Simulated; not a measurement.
Start from K₂S in the anti-fluorite structure (space group Fm-3m, No. 225).

```yaml
crystal:
  lattice:
    - [0.00000, 3.73098, 3.73098]
    - [3.73098, 0.00000, 3.73098]
    - [3.73098, 3.73098, 0.00000]
  atoms:
    - { symbol: K, position: [0.25000, 0.25000, 0.25000] }
    - { symbol: K, position: [0.75000, 0.75000, 0.75000] }
    - { symbol: S, position: [0.00000, 0.00000, 0.00000] }
```

Cartesian axes are those of the cell as printed.

Level of theory: DFT with PBE, PAW potentials and a 420 eV plane-wave cutoff, spin-orbit coupling left out.

Strains are applied to the cell and any free atomic positions relax; under biaxial strain the out-of-plane vector relaxes too.

One change was made to it. Results:

The band gap drops by 0.017 eV to 2.31 eV; the pressure (mean of the normal stresses, compression positive) decreases by 0.093 GPa (0.01 GPa → -0.09 GPa); the smallest direct gap drops by 0.025 eV to 2.47 eV.

Which of these changes matches the shifts?
A. biaxial strain +0.42 %, plane normal [111], relaxed out of plane
B. biaxial strain +1.67 %, plane normal [111], relaxed out of plane
C. biaxial strain +1.25 %, plane normal [111], relaxed out of plane

A, biaxial strain +0.42 %, plane normal [111], relaxed out of plane. For comparison, the smallest direct gap in the other runs: biaxial strain +1.25 %, plane normal [111], relaxed out of plane gives 2.43 eV; biaxial strain +1.67 %, plane normal [111], relaxed out of plane gives 2.40 eV.

Stability against distortions was not tested.
